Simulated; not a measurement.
Model: beta-cristobalite SiO2(111) with single silanols, 2x2 cell, lowest Si atoms H-capped and held; cell 10.3 x 10.3 Å at 60°; in-plane lattice constant set by hand; about 7 Å thick over the host's atoms, 24 atoms held. Computed with PBE-D3(BJ) (plane waves to 420 eV, PAW). Sampling: 1x1x1 k points. The slab states were run without spin polarisation. Slab thickness, cell and mesh are as stated and are not converged limits. All energies are electronic energies at 0 K, without vibrations. Each state was relaxed from one prepared geometry.

End state of this step: the surface fragment of TMB exchanges a second ligand with a neighbouring O-H group. Atoms near the product:

```csv
atom,x (Å),y (Å),z (Å)
Si(0),-0.036,0.186,7.539
Si(5),0.116,-3.025,6.811
Si(8),5.402,-0.248,7.658
Si(12),2.759,-4.848,7.526
O(16),0.144,-1.451,7.370
O(17),1.470,0.814,7.481
O(21),4.071,0.303,6.886
O(29),1.404,-3.903,7.425
O(41),4.015,-3.816,7.456
O(48),-0.742,0.939,8.856
H(49),1.098,-0.743,10.535
O(54),5.133,-0.361,9.269
H(55),5.351,0.416,9.801
B(a0),-1.093,2.205,9.349
C(a5),-0.391,2.684,10.677
H(a6),-1.055,2.464,11.529
H(a7),0.551,2.158,10.883
H(a8),-0.241,3.772,10.701
C(a9),1.818,-1.569,10.505
H(a10),2.709,-1.264,9.945
H(a11),1.354,-2.434,10.020
H(a12),2.105,-1.834,11.529
```

### Question
What energy does it take to move CH4 into the gas, one a cell, with the surface relaxed behind it, and what are its closest contacts before it leaves?

### Answer
0.17 eV. Its closest contacts to the rest of the cell: H(a10)...O(54) 2.67 Å, H(49)...H(a7) 2.97 Å, H(a11)...O(29) 2.98 Å.

Here TMB is trimethylboron. The cristobalite slab is an idealised model of a hydroxylated silica surface, not a relaxed bulk phase.
